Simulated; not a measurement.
The parent structure is YN in the rock salt structure (space group Fm-3m, No. 225; a = 4.896 Å). Axes: x, y, z lie along the cube axes.

Computed with DFT with r2SCAN, PAW potentials and a 500 eV plane-wave cutoff, scalar-relativistic without spin-orbit coupling.

A first run, uniaxial strain ε_xx = +1.25 %, gives secant values C11 ≈ 310 GPa and C12 ≈ 84 GPa from its stress. A second run applies uniaxial stress, 5 GPa compression along x.

**Question.** What does linear elasticity predict for Young's modulus in the second run, and what does the run give?

**Answer.** Linear elasticity: (C11 − C12)(C11 + 2 C12)/(C11 + C12) = 270 GPa. The run gives 330 GPa; any difference comes from nonlinear terms at these strains and numerical noise.

Beyond what the load breaks, stability against distortions was not tested.
